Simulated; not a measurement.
Input:

```
ZnSiP2
1.0
   -2.63244     2.65320     5.17928
    2.67396    -2.65320     5.20051
    2.63244     2.65320    -5.17928
Zn Si P
2 2 4
Direct
  0.00089   0.00011   0.00101
  0.75089   0.24989   0.50078
  0.50036   0.49979   0.00015
  0.25036   0.75021   0.50058
  0.87418   0.86196   0.48646
  0.13729   0.62500   0.01229
  0.37450   0.38804   0.51222
  0.61153   0.12500   0.98653
```

No spin polarisation.

Computed with plane-wave PAW DFT at the LDA level (unnamed code 420 eV), no SOC. k-mesh 9×9×9 (Γ-centred); smearing 0.05 eV (Fermi–Dirac).

Question: Predict the pressure and band gap.

Answer: 
- Pressure (mean of the normal stresses, compression positive): 0.00 GPa
- Band gap: 1.10 eV

The cells carry an imposed strain or load. Stability against distortions was not tested. The cell was made from ZnSiP2 in the chalcopyrite structure (space group I-42d, No. 122) by this change: tensor shear ε_xz = +0.40 %.
